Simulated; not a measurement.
## What P = 5 GPa does to B

The reference is B in a hypothetical structure with four atoms per primitive cell (space group Cmce, No. 64; a = 2.925 Å, b = 5.306 Å, c = 3.249 Å). It isn't ordinary boron, which is a semiconductor built of B₁₂ icosahedra.

The change: a hydrostatic pressure of 5 GPa.

Level of theory: PBEsol (PAW; 420 eV plane waves; spin-orbit coupling left out). Settings: 13×13×10 k-points, 0.05 eV Fermi–Dirac smearing.

| quantity | base | changed | shift |
|---|---|---|---|
| volume per atom | 6.30 Å³ | 6.19 Å³ | -0.11 Å³ |
| density | 2.85 g/cm³ | 2.90 g/cm³ | +0.05 g/cm³ |
| shortest interatomic distance | 1.758 Å | 1.748 Å | -0.010 Å |
| enthalpy H = E + PV relative to the base's energy | – | +0.19 eV/atom | – |
| band gap | zero | zero | – |

Relaxations can't break the symmetry they start with, and stability was not tested.
